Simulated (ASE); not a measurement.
ZrB2 (AlB2 type), cell Zr36B72, begun in the crystal structure [in the run: mean temperature 298 K (target 300 K); density 5.98 g/cm³]; MD at a mean temperature of 298 K and a mean pressure of 0.1 GPa, 1.8 ps sampled (in preparation the cell's angles were held).

Nuclei are classical, so zero-point motion is missing.

Task: What list of vibrational (phonon) peaks (above a quarter of the tallest; of peaks within two resolution widths the taller alone); mean vibrational (phonon) frequency does the machine-learned potential CHGNet 0.3.0 (ASE) give?

Result: 
| Quantity | Value |
|---|---|
| list of vibrational (phonon) peaks (above a quarter of the tallest; of peaks within two resolution widths the taller alone) | 3.9, 12.4, 16.9 THz (resolution 1.1 THz) |
| mean vibrational (phonon) frequency | 11.0 THz |
